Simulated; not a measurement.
A (0001) superlattice of 6 layers of CdS and 6 of CdSe (both in the wurtzite type), in-plane lattice that of CdSe; the cell holds Cd12S6Se6. The layers are 19.7 Å (CdS) and 21.5 Å (CdSe) thick, and the averaged potential energy of an electron has a slope of +1.2 MV/cm × e in CdS.

These are PBE (plane waves to 420 eV, PAW) values and carry that method's errors. Scalar-relativistic, without spin–orbit coupling. Its k-point mesh 6×6×1, Fermi–Dirac width 0.01 eV.

Q: What slope does periodicity ask of CdSe, and what drop builds up across CdS?

A: The potential must return over a period, so the slope in CdSe is −(+1.2) × 19.7 / 21.5 = -1.1 MV/cm × e if the steps at the two interfaces cancel; the supercell shows -1.0. The drop across CdS is 0.24 eV.
